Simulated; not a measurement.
The parent structure is Ir in the fcc (Cu type) structure (space group Fm-3m, No. 225; a = 3.872 Å; relaxed with 0.1 eV smearing). Axes: x, y, z lie along the cube axes.

All numbers come from PBE, no spin-orbit coupling.

Before the change:

```
Property           Result
---------------  --------
Volume per atom  14.51 Å³
```

One thing is altered: tensile biaxial strain of 3.00 % in the plane normal to [001], as in epitaxy on a mismatched substrate; the out-of-plane cell vector and the atoms relax.

Problem. How does this affect the volume per atom?

Solution. The volume per atom rises by 0.53 Å³ (14.51 Å³ → 15.04 Å³).

Problem. What happens to the in-plane stress?

Solution. The mean in-plane stress (compression positive) comes out as -16.1 GPa.

Whether these cells are dynamically stable was not tested. The final runs are not spin-polarised.
